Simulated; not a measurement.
We look at the energy of the free W(110) sheet (cell A) over W (bcc, Im-3m). Reaction: 2 W (bcc) → cell A. A negative value means that the right-hand side lies lower. The value is per atom of the right-hand side.

Cell A: a sheet of composition W2 laid out as a (110) plane of W (bcc, Im-3m), 2 atoms, rectangular cell of 3.18 × 4.50 Å (14.3 Å²), symmetry Cmmm, 0.0 Å thick under 16 Å of vacuum, in-plane vectors held at the crystal's; planes from bottom to top: W2, all atoms in one plane; all atoms within 0.5 Å of the crystal's sites, so no reconstruction; a model cell; spin state with PBE: run without spin, k-point mesh 15×10×1.
```
CELL_PARAMETERS angstrom
      3.18370     0.00000     0.00000
      0.00000     4.50244     0.00000
      0.00000     0.00000    16.00000
ATOMIC_POSITIONS crystal
  W  0.00000 0.00000 0.50000
  W  0.50000 0.50000 0.50000
```

Reference: W (bcc, Im-3m), 2 atoms in the cell, a perfect crystal on lattice vectors that match the other cells'; spin state with PBE: run without spin, k-point mesh 15×10×20 on the run's own vectors.

All numbers come from an electronic-structure code, plane waves with PAW, the program's default PAW set, cutoff 420 eV, 500 eV for r2SCAN. The structures are at rest with PBE, within the held lattices; other levels are single points on them. Neutral cells; Fermi-Dirac smearing of at most 0.10 eV in the solids, energies taken to zero width. The lattices are those relaxed with PBE or held as stated, so at other levels the solids can be strained, which adds to the spread. A dispersion term (D3(BJ), or D4 for r2SCAN) was computed beside these levels and is taken off wherever the name lacks it. Static lattices, no vibrational contributions. The runs are scalar-relativistic, without spin-orbit coupling. Cell A has symmetry Cmmm and got no random move, so less symmetric positions, which may lie lower, weren't tried.

Task: Predict the value from r2SCAN.

Result: 3643 meV/atom, for 2 W (bcc) → cell A.

Task: List the value at the remaining levels and say how far they part.

Result: 
| Method | value (meV/atom) | less r2SCAN |
|---|---|---|
| PBE | 3331 | -312 |

The levels span 312 meV/atom, from PBE (3331) to r2SCAN (3643).
